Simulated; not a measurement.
```yaml
crystal:
  lattice:
    - [4.19022, 0.00000, 0.00000]
    - [0.00000, 4.19022, 0.00000]
    - [0.00000, 0.00000, 19.78105]
  atoms:
    - { symbol: Cd, position: [0.00000, 0.00000, 0.00324] }
    - { symbol: S, position: [0.50000, 0.00000, 0.07831] }
    - { symbol: Hg, position: [0.50000, 0.50000, 0.15584] }
    - { symbol: Se, position: [0.00000, 0.50000, 0.24074] }
    - { symbol: Hg, position: [0.00000, 0.00000, 0.32560] }
    - { symbol: Se, position: [0.50000, 0.00000, 0.41057] }
    - { symbol: Hg, position: [0.50000, 0.50000, 0.49560] }
    - { symbol: Se, position: [0.00000, 0.50000, 0.58057] }
    - { symbol: Hg, position: [0.00000, 0.00000, 0.66565] }
    - { symbol: Se, position: [0.50000, 0.00000, 0.75055] }
    - { symbol: Hg, position: [0.50000, 0.50000, 0.83552] }
    - { symbol: Se, position: [0.00000, 0.50000, 0.92029] }
```

Level of theory: PBE (plane waves to 420 eV, PAW). Scalar-relativistic, without spin–orbit coupling; with elements this heavy it can move edges by tenths of an eV. Its k-point mesh 7×7×2, Fermi–Dirac width 0.01 eV.

Problem. This cell holds two materials in layers. Name them, and give its gap.

Solution. A (001) superlattice of 1 double layers of CdS and 5 of HgSe (both in the zinc blende type), in-plane lattice that of CdS; the cell holds Cd1S1Hg5Se5; its two interfaces are unlike, and offsets are their mean (CdS held in this type, which need not be the stable form).
- strain of bulk HgSe held on this lattice, in plane and along the normal: -5.34 %, then +7.44 %
- PBE gap of the superlattice over the mesh and listed points off it: under 0.05 eV
